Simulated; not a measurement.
Data:

```
CELL_PARAMETERS angstrom
      0.00000     2.32565     2.27914
      2.32565     0.00000     2.27914
      2.32565     2.32565     0.00000
ATOMIC_POSITIONS crystal
  Hf 0.00000 0.00000 0.00000
  C  0.50000 0.50000 0.50000
```

No spin polarisation.

The values are results of PBE/PAW, spin-orbit coupling left out, not measurements. k-mesh 21×21×21 (Γ-centred); smearing 0.1 eV (Fermi–Dirac).

Q: What is the computed stress (xx, yy, zz, yz, xz, xy; compression positive)?

A: (2.1, 2.1, 11.1, 0.0, 0.0, 0.0) GPa.

Q: Predict the band gap.

A: Zero.

The cells carry an imposed strain or load. Whether these cells are dynamically stable was not tested. All final runs are without spin polarisation. The cell was made from HfC in the rock salt structure (space group Fm-3m, No. 225) by this change: uniaxial strain ε_zz = −2.00 %.
